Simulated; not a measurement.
Base system: KI in the rock salt structure (space group Fm-3m, No. 225; a = 7.182 Å). Axes: x, y, z lie along the cube axes.

Level of theory: PBE, no SOC.

Before the change:

The valence-band top at Γ is 0.00, 0.00, 0.00 eV.

It is then changed as follows: tensile biaxial strain of 1.67 % in the plane normal to [111], as in epitaxy on a mismatched substrate; the out-of-plane cell vector and the atoms relax.

Question: How does this affect the energy relative to the base and valence-band top at Γ?

Answer: The energy rises by 1.2 meV/atom; the valence-band top at Γ (three highest levels, from the VBM) changes from 0.00, 0.00, 0.00 eV to 0.00, -0.08, -0.08 eV.

Spin-orbit coupling, missing from the scalar runs, can matter with I. The levels and masses belong to the bands next to the band gap. Whether these cells are dynamically stable was not tested.
